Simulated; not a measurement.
An ideal cubic perovskite cell is held by its symmetry; such compounds can tilt or shift off centre at room temperature. The starting structures come from a database of crystals and need not be the phases stable at ambient conditions.

 Where the default PAW files enter, the runs use the earlier of the program's two default sets.

**Evanescent states of CsCaBr₃ (Pm-3m, cubic perovskite, not sure to be the ambient phase, 5 atoms a cell, 37.2 Å³ an atom) along the normal of (001)**

Level of theory: r2SCAN (plane waves, PAW).

The gap is the functional's own. No spin-orbit coupling. Mid-gap values are interpolated on the energy grid.

Energies count from the valence-band top; κ is the least over a 6×6 mesh across the current.

| E (eV) | κ (1/Å) | where |
|---|---|---|
| 0.12 | 0.168 | off Γ |
| 0.36 | 0.236 | Γ |
| 0.60 | 0.265 | Γ |
| 0.84 | 0.286 | Γ |
| 1.08 | 0.301 | Γ |
| 1.32 | 0.313 | Γ |
| 1.56 | 0.321 | Γ |
| 1.80 | 0.327 | Γ |
| 2.04 | 0.330 | Γ |
| 2.28 | 0.331 | Γ |
| 2.52 | 0.330 | Γ |
| 2.76 | 0.327 | Γ |
| 3.00 | 0.322 | Γ |
| 3.24 | 0.315 | Γ |
| 3.48 | 0.305 | Γ |
| 3.72 | 0.293 | Γ |
| 3.96 | 0.278 | Γ |
| 4.20 | 0.259 | Γ |
| 4.44 | 0.234 | Γ |
| 4.68 | 0.200 | Γ |
| 4.92 | 0.152 | Γ |
| 5.16 | 0.059 | Γ |

Q: How thick must the barrier be to attenuate the transmission by 10^6 when the electrodes' Fermi level lies at 2.76 eV, and what attenuation does that film give at 1.80 eV?

A: d = 6 ln 10 / (2 × 0.327) = 21.1 Å. At 1.80 eV it gives 6 × 0.327/0.327 = 6.0 decades.
